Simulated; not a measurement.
# Effect of uniaxial strain ε_zz = −3.00 % on ZnGeP2

The reference is ZnGeP$_{2}$ in the chalcopyrite structure (space group I-42d, No. 122; a = 5.374 Å, c = 10.625 Å). Axes: x, y, z lie along a, b, c of the conventional cell.

Perturbation: uniaxial strain ε_zz = −3.00 %, all other strain components held at zero; the atoms relax in the strained cell.

Calculations: LDA, scalar-relativistic without spin-orbit coupling. Settings: 9×9×9 k-points, 0.05 eV Fermi–Dirac smearing.

```tsv
quantity	base	changed	shift
volume per atom	19.18 Å³	18.60 Å³	-0.58 Å³
space group	I-42d (No. 122)	I-42d (No. 122)	–
shortest interatomic distance	2.317 Å	2.294 Å	-0.023 Å
energy relative to the base (free energy F)	0 meV/atom	+7.6 meV/atom	+7.6 meV/atom
band gap	1.00 eV	0.83 eV	-0.179 eV
gap character	indirect, Γ → M–S (33 % along)	indirect, Γ → k = (0.111, 0.111, -0.111) in the run's primitive reciprocal basis	–
width of the top valence band	1.56 eV	1.77 eV	+0.21 eV
electron mass	–	1.6 mₑ along k, 0.23 mₑ across (off the special points)	–
hole mass	0.099 mₑ along c, 0.32 mₑ across (at Γ)	0.11 mₑ along z, 0.29 mₑ across (at Γ)	–
valence-band top at Γ (three highest levels, from the VBM)	0.00, -0.07, -0.07 eV	0.00, -0.23, -0.23 eV	–
stress (xx, yy, zz, yz, xz, xy; compression positive)	–	(2.16, 2.16, 4.30, 0.00, 0.00, 0.00) GPa	–
```

Final structure:

```
ZnGeP2
1.0
   -2.68698     2.68698     5.15337
    2.68698    -2.68698     5.15337
    2.68698     2.68698    -5.15337
Zn Ge P
2 2 4
Direct
  0.00000   0.00000   0.00000
  0.75000   0.25000   0.50000
  0.50000   0.50000   0.00000
  0.25000   0.75000   0.50000
  0.87500   0.87461   0.49961
  0.12539   0.62500   0.00039
  0.37500   0.37539   0.50039
  0.62461   0.12500   0.99961
```

Cost of the whole job for the changed cell (relaxation, final SCF and bands): about 120 core-seconds (a rough figure).

Masses are band curvatures over ±0.01 Å⁻¹ around the edge. Along k means along the line from Γ to the band edge. Whether these cells are dynamically stable was not tested.
